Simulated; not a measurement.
Consider a 64-atom cell of (Mg,Zn)O started in the rock salt structure, site fractions Mg 0.500, Zn 0.500, short-range order -0.08 in the first shell of the mixed sites (0 is random, a negative value favours unlike neighbours), space group P1 at the end. Its start:

```
CELL_PARAMETERS angstrom
      8.58124    -0.00009     0.00005
     -0.00009     8.58081     0.00011
      0.00005     0.00011     8.58088
ATOMIC_POSITIONS crystal
  Mg 0.50008 0.99989 0.99990
  Mg 0.74990 0.25028 0.99996
  Zn 0.75058 0.00077 0.24812
  Mg 0.99991 0.99974 0.00026
  Zn 0.24855 0.24858 0.99961
  Mg 0.49971 0.50005 0.99997
  Mg 0.74997 0.74959 0.00016
  Mg 0.24985 0.00002 0.25040
  Zn 0.49909 0.24905 0.25013
  Zn 0.75029 0.49906 0.24922
  Mg 0.50002 0.99988 0.50005
  Zn 0.75117 0.25029 0.49994
  Zn 0.74996 0.99944 0.75211
  Zn 0.99945 0.49939 0.99844
  Zn 0.25084 0.75091 0.99804
  Mg 0.99995 0.24994 0.24992
  Zn 0.24960 0.49828 0.25172
  Zn 0.50008 0.75072 0.24886
  Zn 0.00271 0.00179 0.50054
  Mg 0.24999 0.25019 0.49978
  Mg 0.49988 0.50009 0.50016
  Zn 0.74971 0.74979 0.50111
  Mg 0.25013 0.00026 0.74965
  Zn 0.49837 0.25015 0.74978
  Zn 0.74969 0.50054 0.75077
  Zn 0.00012 0.75082 0.24923
  Mg 0.00012 0.50019 0.49989
  Zn 0.25081 0.74964 0.50191
  Mg 0.99979 0.25007 0.74987
  Mg 0.25005 0.49968 0.74995
  Mg 0.50046 0.74989 0.75018
  Mg 0.99977 0.75005 0.75004
  O  0.75468 0.24980 0.24632
  O  0.00144 0.49666 0.25313
  O  0.00216 0.25289 0.50049
  O  0.24571 0.24645 0.25285
  O  0.49841 0.50030 0.25061
  O  0.75116 0.75051 0.24573
  O  0.00427 0.00310 0.24726
  O  0.49758 0.25062 0.50049
  O  0.74860 0.49947 0.49991
  O  0.99904 0.74681 0.50399
  O  0.75462 0.24991 0.75366
  O  0.00409 0.50013 0.74731
  O  0.99623 0.24759 0.99941
  O  0.24876 0.75396 0.24982
  O  0.49556 0.99982 0.24965
  O  0.25125 0.49666 0.50293
  O  0.50094 0.74948 0.50394
  O  0.74596 0.00063 0.49961
  O  0.24559 0.24939 0.74720
  O  0.49588 0.50339 0.74946
  O  0.75103 0.75015 0.75407
  O  0.00468 0.99992 0.75255
  O  0.50407 0.24970 0.99943
  O  0.74607 0.49981 0.00010
  O  0.99567 0.75261 0.99624
  O  0.25357 0.00343 0.50040
  O  0.24900 0.75061 0.75022
  O  0.49540 0.99655 0.75032
  O  0.25386 0.49936 0.99670
  O  0.50411 0.75033 0.99645
  O  0.74875 0.00019 0.00044
  O  0.25127 0.00076 0.99964
```

The mixing enthalpy is taken against the end members in the rock salt type (which need not be the stable form of ZnO), relaxed in the same cell and mesh.

Calculation: PBE (plane waves to 420 eV, PAW). Scalar-relativistic, without spin–orbit coupling; PBE gaps are too small against experiment. Its k-point mesh 2×2×2 shifted by 0.5, 0.5, 0.5, Fermi–Dirac width 0.01 eV.

### Question
Predict the alloy's volume, bond lengths, mixing enthalpy and gap.

### Answer
* **volume per atom**: 9.89 Å³
* **Mg–O bonds**: 2.134 Å on average, from 2.115 to 2.159 (96)
* **O–Zn bonds**: 2.160 Å on average, from 2.137 to 2.186 (96)
* **mixing enthalpy per site of the mixed sublattice**: -10 meV
* **departure of the mean lattice parameter from Vegard's line**: under 0.15 %, inside the noise of the relaxations
* **PBE gap over the mesh and listed points off it**: 1.86 eV
